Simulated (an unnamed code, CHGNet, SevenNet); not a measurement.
## Volume per atom of TiSi (Pnma, No. 62; structure not from a measured cell) at several levels of theory

No measured value is used here.

```csv
level (code),value (Å³/atom)
CHGNet 0.3.0 (CHGNet),14.80
CHGNet-r²SCAN (CHGNet),14.75
SevenNet-l3i5 (SevenNet),14.92
LDA (unnamed code),14.15
PBE (unnamed code),14.92
PBEsol (unnamed code),14.50
PBE-D3(BJ) (unnamed code),[?]
PBE-D4 (unnamed code),[?]
r²SCAN (unnamed code),14.74
r²SCAN-D4 (unnamed code),[?]
r²SCAN+rVV10 (unnamed code),14.66
```

**Question.** Some entries are withheld; supply them.

**Answer.** 
- PBE-D3(BJ) (unnamed code), value (Å³/atom): 14.31
- PBE-D4 (unnamed code), value (Å³/atom): 14.55
- r²SCAN-D4 (unnamed code), value (Å³/atom): 14.62

CHGNet 0.3.0, CHGNet-r²SCAN, SevenNet-l3i5, LDA, PBE, PBEsol, PBE-D3(BJ), PBE-D4, r²SCAN, r²SCAN-D4, r²SCAN+rVV10: the relaxation could not lower the start's symmetry, so the cell can be a saddle point above a distorted one. The unnamed code's density-functional and Hartree–Fock values are scalar-relativistic unless marked +SOC, with PAW data made under PBE.

Machine-learned potentials (CHGNet 0.3.0, CHGNet-r²SCAN, SevenNet-l3i5) are trained on DFT data, which may include these solids.
